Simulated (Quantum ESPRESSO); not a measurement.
Worked example: self-consistent single point of zinc-blende (cubic) BN with the boron atom moved off its site (which lowers the symmetry to R3m; 2 atoms in the cell) in Quantum ESPRESSO.

Computed with PBE, SSSP 1.1.2 efficiency (PBE) pseudopotentials (plane waves; Quantum ESPRESSO).

The change in words: lattice scaled by 0.98; K_POINTS: automatic 12 12 12 0 0 0 → automatic 18 18 18 0 0 0. Reference geometry:
```
CELL_PARAMETERS angstrom
      0.00000     1.79846     1.79846
      1.79846     0.00000     1.79846
      1.79846     1.79846     0.00000
ATOMIC_POSITIONS crystal
  B  0.00803 0.00803 0.00803
  N  0.25000 0.25000 0.25000
```

Reference input (self-consistent single point, DFT, PBE, plane waves, SSSP 1.1.2 efficiency (PBE) pseudopotentials): ecutwfc = 45 Ry; ecutrho = 360 Ry; occupations = smearing; smearing = fermi-dirac; degauss = 0.00147 Ry; potentials = {B: b_pbe_v1.4.uspp.F.UPF, N: N.pbe-n-radius_5.UPF}; K_POINTS = automatic 12 12 12 0 0 0; conv_thr = 1e-09 Ry; mixing_beta = 0.7. This run's input differs from it in these lines:

```diff
@@ -26,10 +26,10 @@
 CELL_PARAMETERS {angstrom}
-   0.00000000     1.79846200     1.79846200
-   1.79846200     0.00000000     1.79846200
-   1.79846200     1.79846200     0.00000000
+   0.00000000     1.76249300     1.76249300
+   1.76249300     0.00000000     1.76249300
+   1.76249300     1.76249300     0.00000000
 ATOMIC_POSITIONS {angstrom}
-B     0.02886891    0.02886891    0.02886891
-N     0.89923100    0.89923100    0.89923100
+B     0.02829154    0.02829154    0.02829154
+N     0.88124650    0.88124650    0.88124650
 K_POINTS {automatic}
-12 12 12  0 0 0
+18 18 18  0 0 0
```

Output, abridged:

```
     Self-consistent Calculation

     iteration #  1     ecut=    45.00 Ry     beta= 0.70

     total energy              =     -26.68987848 Ry
     estimated scf accuracy    <       0.22807734 Ry

     iteration #  2     ecut=    45.00 Ry     beta= 0.70

     total energy              =     -26.73649832 Ry
     estimated scf accuracy    <       0.06647391 Ry

     iteration #  3     ecut=    45.00 Ry     beta= 0.70

     total energy              =     -26.75057534 Ry
     estimated scf accuracy    <       0.00122195 Ry

   [... 3 blocks of this kind left out ...]

     iteration #  7     ecut=    45.00 Ry     beta= 0.70

     total energy              =     -26.75086128 Ry
     estimated scf accuracy    <          1.4E-09 Ry

     iteration #  8     ecut=    45.00 Ry     beta= 0.70
     End of self-consistent calculation

     Number of k-points >= 100: set verbosity='high' to print the bands.

     the Fermi energy is    14.1414 ev

!    total energy              =     -26.75086128 Ry
     estimated scf accuracy    <          1.5E-12 Ry
     smearing contrib. (-TS)   =       0.00000000 Ry
     internal energy E=F+TS    =     -26.75086128 Ry

     convergence has been achieved in   8 iterations

     Forces acting on atoms (cartesian axes, Ry/au):

     atom    1 type  1   force =    -0.03546259   -0.03546259   -0.03546259
     atom    2 type  2   force =     0.03546259    0.03546259    0.03546259

     Total force =     0.086865     Total SCF correction =     0.000000

          total   stress  (Ry/bohr**3)                   (kbar)     P=      358.17
   0.00243478   0.00019924   0.00019924          358.17       29.31       29.31
   0.00019924   0.00243478   0.00019924           29.31      358.17       29.31
   0.00019924   0.00019924   0.00243478           29.31       29.31      358.17

   JOB DONE.
```

The run converged in 8 iterations. Against the reference run the free energy goes up by 46.3 meV/atom, the pressure goes from 8.66 to 35.82 GPa, the largest force goes from 1.389 to 1.579 eV/Å and the gap on the mesh goes from 4.216 to 4.272 eV.

The starting cell has typed, rounded lattice constants, without a prior relaxation at this level. Its lattice was rescaled by up to half a per cent. One atom was moved a little off its site on purpose. For this run, on top of that: lattice scaled by 0.98. With a pressure of about 36 GPa the cell is away from its equilibrium volume at this level. Forces in this geometry exceed 1 eV/Å.
